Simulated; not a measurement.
**Cd: element substitutions**

Consider Cd in the hcp (Mg type) structure (space group P6_3/mmc, No. 194; a = 2.9458 Å, c = 5.6030 Å).

Each row replaces one element on all its sites; cell and atoms are relaxed.

Level of theory: plane-wave PAW DFT at the PBEsol level (unnamed code 420 eV), scalar-relativistic without spin-orbit coupling.

Base values:

| Item | Result |
|---|---|
| Lattice parameter a | 2.946 Å |

### Question
The aim is a lattice parameter a between 2.158 Å and 2.359 Å. Which of these changes reaches it?
A) Cd → Be
B) Cd → Mg
C) Cd → In

### Answer
A, Cd → Be. It gives 2.257 Å; Cd → Mg gives 3.167 Å; Cd → In gives 3.306 Å. Changes not listed may reach it too

A substituted structure can be a hypothetical phase: it was relaxed in the symmetry of its start and not tested for stability.
